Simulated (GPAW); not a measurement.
## Parameter sweep on SnS2 (P-3m1, 3 atoms in the cell)

```
CELL_PARAMETERS angstrom
      3.70958     0.00000     0.00000
     -1.85479     3.21259     0.00000
      0.00000     0.00000     6.28863
ATOMIC_POSITIONS crystal
  Sn 0.00000 0.00000 0.00000
  S  0.33333 0.66667 0.23465
  S  0.66667 0.33333 0.76535
```

Base run A: GPAW with PBE, GPAW PAW datasets PBE (gpaw-data 1.0.1), self-consistent single point.

Its settings: mode = pw; ecut = 600 eV; xc = PBE; kpts = 5 5 3; mesh shift (steps) = 0 0 0; occupations.name = fermi-dirac; occupations.width = 0 eV; nbands = -4; convergence.forces = 0.001 eV/Å; convergence.bands = -2; symmetry.symmorphic = false; symmetry.tolerance = 0.0005; maxiter = 120.

The starting cell comes from a database of computed structures (which also holds hypothetical and non-ambient phases and stackings), without a prior relaxation at this level. Its lattice was rescaled by a random factor within 2.5 % of one. Another mesh or the band path of this cell gives a smaller gap, so this value is not converged in the mesh.

ΔF is the free energy per atom less that of run A. A dash stands where there is no value to compare (another energy zero or no entropy term, no result, no spin, no clean gap, or a mesh too coarse for one). 

| run | mixer.beta, mixer.nmaxold | ΔF (meV/atom) | pressure (GPa) | largest force (eV/Å) | gap on the mesh (eV) | iterations | ending |
|---|---|---|---|---|---|---|---|
| A | default, default | 0.00 | -0.12 | 0.077 | 1.637 | 21 | converged |
| B | 0.05, 1 | – | – | – | – | 120 | not converged |
| C | 0.05, 2 | 0.00 | -0.11 | 0.086 | 1.637 | 56 | converged |
| D | 0.05, 3 | 0.00 | -0.12 | 0.078 | 1.637 | 33 | converged |
| E | 0.05, 8 | 0.00 | -0.12 | 0.075 | 1.637 | 22 | converged |
| F | 0.05, 12 | 0.00 | -0.12 | 0.075 | 1.637 | 21 | converged |
| G | 0.05, 16 | 0.00 | -0.12 | 0.075 | 1.637 | 22 | converged |

Runs C, D, E, F, G ended on the same solution as A (within 1 meV/atom). The larger force of C is no effect of another state but of a less well converged density: the force criterion of 0.001 eV/Å tests only the change between successive iterations, which can be small under slow mixing while the force is still off. Runs B gave no result. The fewest iterations to that state were 21 (A, F); the most were 56.
